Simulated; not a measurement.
## Element substitutions in SrRuO3

Take SrRuO3 (space group Imma, No. 74; a = 5.4834 Å, b = 7.7739 Å, c = 5.5847 Å; ferromagnetic; a cell from a computed database, its experimental status unchecked) as the base.

Each row replaces one element on all its sites; cell and atoms are relaxed.

All numbers come from PBEsol, without spin-orbit coupling.

| case | density | shortest interatomic distance |
|---|---|---|
| base | 6.60 g/cm³ | 1.977 Å |
| O → Se | 6.48 g/cm³ | 2.522 Å |
| O → N | 6.49 g/cm³ | 1.947 Å |
| Ru → Pd | 6.60 g/cm³ | 2.012 Å |

Other magnetic orders, which the real material may have, were not ruled out. No phonon test of stability was made. As relaxed here, SrRuSe3, SrRuN3 and SrPdO3 are hypothetical phases, not in the database extracts checked. No Hubbard U is applied, and correlation can decide whether such a compound is a metal. Spin-polarised in the final run: base; the other runs are not. An odd electron count without spin: SrRuN3. SrRuN3 relaxed to the cubic perovskite (Pm-3m): it lost the parent's octahedral tilts but stayed a perovskite. SrRuSe3 kept the space group Imma, but its cell also changed shape markedly (a from 6.64 to 5.80 Å, c from 6.77 to 7.87 Å), so its row shows more than a simple expansion of the parent. SrRuSe3 has a high density of states at the Fermi level and may be magnetic at this level.
